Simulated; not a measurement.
The structure below was relaxed with PBE/PAW, spin-orbit coupling left out, earlier PAW set.

```
TiB
1.0
    2.57327     0.00000     0.00000
    0.00000     2.57327     0.00000
    0.00000     0.00000     3.21405
B Ti
1 1
Cartesian
  1.28664   1.28664   1.60702
  0.00000   0.00000   0.00000
```

Problem. Find the space group and the Wyckoff positions.

Solution. Space group P4/mmm (No. 123); a = 2.5733 Å, b = 2.5733 Å, c = 3.2140 Å, α = 90.00°, β = 90.00°, γ = 90.00°

```
atom  site  symmetry       x       y       z
----  ----  --------  ------  ------  ------
B       1d     4/mmm  0.5000  0.5000  0.5000
Ti      1a     4/mmm  0.0000  0.0000  0.0000
```

Problem. Describe the coordination.

Solution. The crystal has 2 atoms in its conventional cell. Cell: a = 2.573 Å, b = 2.573 Å, c = 3.214 Å, α = 90.00°, β = 90.00°, γ = 90.00°. B is coordinated by 8 Ti at 2.428 Å. Ti is coordinated by 8 B at 2.428 Å and 4 Ti at 2.573 Å and 2 Ti at 3.214 Å. (Neighbours: up to the widest gap in distance over summed covalent radii, below 1.35, at either atom; cation-cation and far metal-metal contacts left out.)

Stability against distortions was not tested. The final runs are not spin-polarised. An odd electron count without spin: TiB. The cell was made from TiAl by this change: Al → B; the result is a hypothetical phase, not in the database extracts checked.
